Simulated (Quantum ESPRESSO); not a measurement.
Checking a run of Quantum ESPRESSO on Mg5Zn (R32, 6 atoms in the cell). The aim is a self-consistent single point with DFT, PBEsol, plane waves, PseudoDojo standard norm-conserving (PBESOL) pseudopotentials.

Cell that was meant: a = 5.8984 Å, b = 5.8984 Å, c = 5.8984 Å, α = 53.82°, β = 53.82°, γ = 53.82°.

Part of the input:

```fortran
    ibrav = 5
    A = 5.8983615563
    cosAB = 0.590263058193
    nat = 5
    ntyp = 2
    ecutwfc = 85
    occupations = 'smearing'
```

Output, abridged:

```
     G-vector sticks info
     --------------------
     sticks:   dense  smooth     PW     G-vecs:    dense   smooth      PW
   [... lines left out ...]
                       cart. coord. in units 2pi/alat
        k(    1) = (   0.0000000   0.0000000   0.1466189), wk =   0.0625000
        k(    2) = (  -0.2761674  -0.1594453   0.2443649), wk =   0.1875000
        k(    3) = (   0.5523348   0.3188907  -0.0488730), wk =   0.1875000
   [... 7 lines left out ...]

     Dense  grid:    88789 G-vectors     FFT dimensions: (  72,  72,  72)

     Initial potential from superposition of free atoms

     starting charge      49.9961, renormalised to      50.0000
     Self-consistent Calculation

     iteration #  1     ecut=    85.00 Ry     beta= 0.70

     Threshold (ethr) on eigenvalues was too large:
     Diagonalizing with lowered threshold

     total energy              =    -592.98944786 Ry
     estimated scf accuracy    <       0.02327330 Ry

     iteration #  2     ecut=    85.00 Ry     beta= 0.70

     total energy              =    -592.99098467 Ry
     estimated scf accuracy    <       0.00270585 Ry

     iteration #  3     ecut=    85.00 Ry     beta= 0.70

     total energy              =    -592.99141470 Ry
     estimated scf accuracy    <       0.00070495 Ry

   [... 3 blocks of this kind left out ...]

     iteration #  7     ecut=    85.00 Ry     beta= 0.70

     total energy              =    -592.99153754 Ry
     estimated scf accuracy    <          1.9E-09 Ry

     iteration #  8     ecut=    85.00 Ry     beta= 0.70
     End of self-consistent calculation

     the Fermi energy is     4.7723 ev

!    total energy              =    -592.99153754 Ry
     estimated scf accuracy    <          5.2E-11 Ry
     smearing contrib. (-TS)   =      -0.00135805 Ry
     internal energy E=F+TS    =    -592.99017949 Ry

     convergence has been achieved in   8 iterations

     Forces acting on atoms (cartesian axes, Ry/au):

     atom    1 type  1   force =    -0.00332822    0.00000000    0.00000000
     atom    2 type  1   force =     0.00166411   -0.00288232   -0.00000000
     atom    3 type  1   force =     0.00166411    0.00288232    0.00000000
     atom    4 type  1   force =     0.00000000    0.00000000    0.00032984
     atom    5 type  1   force =     0.00000000    0.00000000   -0.00032984

     Total force =     0.005783     Total SCF correction =     0.000043

          total   stress  (Ry/bohr**3)                   (kbar)     P=        9.34
   0.00012202   0.00000000   0.00000000           17.95        0.00        0.00
  -0.00000000   0.00012202   0.00000000           -0.00       17.95        0.00
   0.00000000   0.00000000  -0.00005362            0.00        0.00       -7.89

   JOB DONE.
```

Question: Is anything amiss in this input, and did it matter?

Answer: The run is not sound. The fault is an atom count that does not match the list of atoms. The program trusts the stated count: too many runs off the end of the list, too few drops the atoms at the end of the list with only a warning. Here the Zn atom was left out, so the run treated five Mg atoms in the cell meant for Mg5Zn. To fix it, make the count match the list. The run converged in 8 iterations without an error; against the sound input the pressure goes from 0.07 to 0.93 GPa and the largest force goes from 0.056 to 0.086 eV/Å. The full log also holds: “Warning: card ZN    0.0000000000    0.0000000000    7.5429750000 ignored”.

An input that runs soundly differs in these lines (not the only fix; some lines may just follow from the change or write a value another way):
```diff
-    nat = 5
+    nat = 6
```

With that input, the run converged in 10 iterations: free energy E − TS -13753.9417 eV; Fermi level (on the code's own zero) 7.16 eV; pressure 0.07 GPa; largest force (vector length) 0.056 eV/Å (DFT, PBEsol, plane waves, PseudoDojo standard norm-conserving (PBESOL) pseudopotentials).

On the sound input: the starting cell comes from a database of computed structures (which also holds hypothetical and non-ambient phases and stackings), without a prior relaxation at this level.
